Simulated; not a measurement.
The parent structure is a 28-atom supercell of WC (space group P-6m2, No. 187; a = 2.8987 Å, c = 2.8280 Å) at its relaxed geometry.

The values are results of PBEsol, no spin-orbit coupling, earlier PAW set, not measurements.

Base values:

The pressure is 0.0 GPa.

One thing is altered: a neutral Li interstitial (started 1.82 Å from the nearest host atom), atoms relaxed at fixed cell, starting from a slightly rattled geometry.

### Question
Estimate the effect on the largest displacement of a host atom from its site in the perfect cell, final site of the added atom and pressure.

### Answer
The largest displacement of a host atom from its site in the perfect cell amounts to 0.07 Å; the final site of the added atom is 3 C at 1.75 Å and 6 W at 2.24 Å; the pressure goes from zero to 8.0 GPa.

The cell is small, so the values are those of an ordered compound at a high defect concentration; dilute-limit values will differ. The final runs are not spin-polarised. The defect cell is not spin-polarised.
